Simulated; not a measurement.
Data:

```
CELL_PARAMETERS angstrom
      3.09639     0.00000     0.00000
      1.54820     2.68156     0.00000
      0.00000     0.00000     5.42835
ATOMIC_POSITIONS crystal
  Zn 0.66667 0.66667 0.99163
  Zn 0.33333 0.33333 0.49163
  O  0.66667 0.66667 0.63357
  O  0.33333 0.33333 0.13357
```

No spin polarisation.

All numbers come from r2SCAN, PAW, 500 eV (scalar-relativistic without spin-orbit coupling). Γ-centred 12×12×7 mesh, Fermi–Dirac width 0.05 eV.

Question: What valence-band top at Γ (three highest levels, from the VBM) does the calculation give?

Answer: 0.00, 0.00, -0.23 eV.

Question: What space group does the calculation give?

Answer: P6_3mc (No. 186).

The levels and masses belong to the bands next to the band gap. The cells carry an imposed strain or load. Stability against distortions was not tested. The cell was made from ZnO in the wurtzite structure (space group P6_3mc, No. 186) by this change: biaxial strain −4.29 %, plane normal [001], relaxed out of plane.
